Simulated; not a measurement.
The parent structure is a 24-atom supercell of AlN in the wurtzite structure (space group P6_3mc, No. 186) at its relaxed geometry.

```
CELL_PARAMETERS angstrom
      4.67073    -2.69665    -4.98358
      3.11382     5.39330     0.00000
      1.55691    -2.69665     4.98358
ATOMIC_POSITIONS crystal
  Al 0.55675 0.38829 0.55316
  Al 0.22342 0.55496 0.21983
  Al 0.89009 0.72162 0.88649
  Al 0.55675 0.88829 0.55316
  Al 0.22342 0.05496 0.21983
  Al 0.89009 0.22162 0.88649
  Al 0.94564 0.36051 0.44205
  Al 0.61231 0.52718 0.10872
  Al 0.27898 0.69385 0.77538
  Al 0.94564 0.86051 0.44205
  Al 0.61231 0.02718 0.10872
  Al 0.27898 0.19385 0.77538
  N  0.76276 0.28529 0.14115
  N  0.42942 0.45195 0.80782
  N  0.09609 0.61862 0.47448
  N  0.76276 0.78529 0.14115
  N  0.42942 0.95195 0.80782
  N  0.09609 0.11862 0.47448
  N  0.81831 0.42418 0.69671
  N  0.48498 0.59084 0.36337
  N  0.15165 0.75751 0.03004
  N  0.81831 0.92418 0.69671
  N  0.48498 0.09084 0.36337
  N  0.15165 0.25751 0.03004
```

Calculations: PBEsol (PAW, no spin-orbit coupling).

One neutral defect a cell, atoms relaxed at fixed cell.

One change was made to it. Results:

```tsv
quantity	base	after
pressure	0.0 GPa	6.6 GPa
total moment of the cell	–	3.0 μB
gap of the supercell	4.09 eV	0.21 eV
largest displacement of a host atom from its site in the perfect cell	–	0.11 Å
```

Problem. Name the change that was made.
A) Sb on a N site
B) N interstitial (started 1.83 Å from the nearest host atom)
C) H interstitial (started 1.83 Å from the nearest host atom)
D) Ga on a Al site, symmetric start
E) Al vacancy

Solution. B, N interstitial (started 1.83 Å from the nearest host atom). For comparison, the pressure in the other runs: Ga on a Al site, symmetric start gives 1.5 GPa; H interstitial (started 1.83 Å from the nearest host atom) gives 1.8 GPa; Sb on a N site gives 19.2 GPa; Al vacancy gives 2.8 GPa.

The magnetic state is the one reached from the starting moments; the real material's order can differ, and small cells can't hold many antiferromagnetic ones. The cell is small, so the values are those of an ordered compound at a high defect concentration; dilute-limit values will differ. Defects with a symmetric start kept the site's symmetry and may sit on a saddle; the others started slightly shaken. With Sb present, leaving out spin-orbit coupling can change the band edges. Seeded moments were not kept for Ga on a Al site and Sb on a N site. Where the two band edges lie in opposite spin channels, the gap is a spin-flip gap.
